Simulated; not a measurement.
Cell of GaSe on GaSe (facing Se atop Se, which symmetry holds and which is mostly a maximum against sliding), with its geometry taken from a PBE+D3(BJ) run:

```
CELL_PARAMETERS angstrom
      3.77091     0.00000     0.00000
     -1.88546     3.26571     0.00000
      0.00000     0.00000    30.70000
ATOMIC_POSITIONS crystal
  Se 0.66667 0.33333 0.28176
  Ga 0.33333 0.66667 0.32022
  Ga 0.33333 0.66667 0.39986
  Se 0.66667 0.33333 0.43832
  Se 0.66667 0.33333 0.56168
  Ga 0.33333 0.66667 0.60014
  Ga 0.33333 0.66667 0.67978
  Se 0.66667 0.33333 0.71824
```

Level of theory: PBE+D3(BJ) with spin-orbit coupling (plane waves to 420 eV, PAW).  Its k-point mesh 9×9×1, Fermi–Dirac width 0.01 eV. A dipole correction is on.

Question: Give the plane-averaged electrostatic potential energy of an electron along the normal (the smooth PAW potential), about its mean over the cell, from 5 Å under the lowest atom to 5 Å over the highest.

Answer: (z (Å), V (eV)): (3.695, 3.56); (3.980, 3.56); (4.264, 3.56); (4.548, 3.56); (4.690, 3.56); (4.975, 3.56); (5.259, 3.56); (5.543, 3.56); (5.827, 3.55); (6.112, 3.54); (6.254, 3.53); (6.538, 3.48); (6.822, 3.37); (7.106, 3.11); (7.391, 2.52); (7.675, 1.08); (7.817, -0.32); (8.101, -3.03); (8.386, -4.36); (8.670, -5.31); (8.954, -6.64); (9.238, -8.12); (9.523, -7.39); (9.665, -6.73); (9.949, -5.88); (10.233, -4.54); (10.518, -2.30); (10.802, -0.01); (11.086, 0.60); (11.228, 0.33); (11.513, -1.59); (11.797, -4.03); (12.081, -5.60); (12.365, -6.50); (12.650, -7.74); (12.792, -8.19); (13.076, -7.16); (13.360, -5.61); (13.644, -4.64); (13.929, -3.52); (14.213, -1.22); (14.497, 1.49); (14.639, 2.18); (14.924, 2.89); (15.208, 3.15); (15.492, 3.15); (15.776, 2.89); (16.061, 2.18); (16.203, 1.49); (16.487, -1.22); (16.771, -3.52); (17.056, -4.64); (17.340, -5.61); (17.624, -7.16); (17.908, -8.19); (18.050, -7.74); (18.335, -6.50); (18.619, -5.60); (18.903, -4.03); (19.188, -1.59); (19.472, 0.33); (19.614, 0.60); (19.898, 0.00); (20.182, -2.29); (20.467, -4.54); (20.751, -5.87); (21.035, -6.73); (21.177, -7.38); (21.462, -8.12); (21.746, -6.64); (22.030, -5.31); (22.314, -4.36); (22.599, -3.03); (22.883, -0.32); (23.025, 1.08); (23.309, 2.52); (23.594, 3.12); (23.878, 3.37); (24.162, 3.48); (24.446, 3.53); (24.588, 3.54); (24.873, 3.56); (25.157, 3.56); (25.441, 3.56); (25.725, 3.57); (26.010, 3.57); (26.152, 3.57); (26.436, 3.57); (26.720, 3.57); (27.005, 3.57)
